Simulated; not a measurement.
tetragonal BaTiO3 (1 0 0) on germanium (0 0 1) (film strained to the substrate, faces as cut)

A periodic stack without vacuum, tetragonal BaTiO3 (1 0 0) on germanium (0 0 1) (film strained to the substrate, faces as cut): substrate slab Ge12, film Ba2Ti3O8, surface cells [[1, 0], [1, 1]] and [[0, 1], [-1, 0]], film strained by -3.1 and +2.2 %, faces Ge/Ge and OTi/OTi as cut (like faces can put a slab off its formula).

The start was prepared with a machine-learned potential, and the result is one local minimum, with the in-plane cell held and forces under 0.04 eV/Å; the film can end far from its bulk form.

Calculation: PBE (plane waves to 420 eV, PAW). No spin–orbit coupling; PBE gaps are too small against experiment. Its k-point mesh 6×6×1, Fermi–Dirac width 0.05 eV.

| Item | Value |
|---|---|
| interface area | 16.6 Å² |
| period | 27.46 Å |
| gaps between the outermost planes at the two interfaces | 1.93 and 1.94 Å |
| Ge–Ti contacts across the interfaces within 1.22 times the sum of covalent radii | 4, mean 2.94 Å |
| Ge–O contacts across the interfaces within 1.22 times the sum of covalent radii | 2, mean 2.03 Å |
| spin-polarised check at this geometry | falls back to no moment |

```
CELL_PARAMETERS angstrom
      4.07230    -0.00170     0.07216
     -0.00205     4.06744     0.21152
     -0.50473     0.82060    27.53630
ATOMIC_POSITIONS crystal
  Ge 0.20433 0.16476 0.08150
  Ge 0.70345 0.00234 0.03722
  Ge 0.71336 0.58046 0.18740
  Ge 0.21318 0.63219 0.13501
  Ge 0.21294 0.02463 0.29209
  Ge 0.71282 0.05163 0.23975
  Ge 0.71300 0.46870 0.39680
  Ge 0.21285 0.49562 0.34447
  Ge 0.21356 0.88789 0.50154
  Ge 0.71351 0.93990 0.44916
  Ge 0.70367 0.51698 0.59938
  Ge 0.20436 0.35531 0.55506
  Ba 0.25298 0.31205 0.74432
  Ti 0.77794 0.86337 0.67500
  O  0.21266 0.84107 0.67429
  O  0.72855 0.79105 0.74565
  O  0.72277 0.33004 0.66976
  Ba 0.25407 0.21478 0.89217
  Ti 0.76797 0.78290 0.81829
  O  0.21926 0.75263 0.81835
  O  0.72802 0.71958 0.89103
  O  0.73360 0.24161 0.81824
  Ti 0.77940 0.65543 0.96173
  O  0.21373 0.67881 0.96219
  O  0.72363 0.18911 0.96675
```
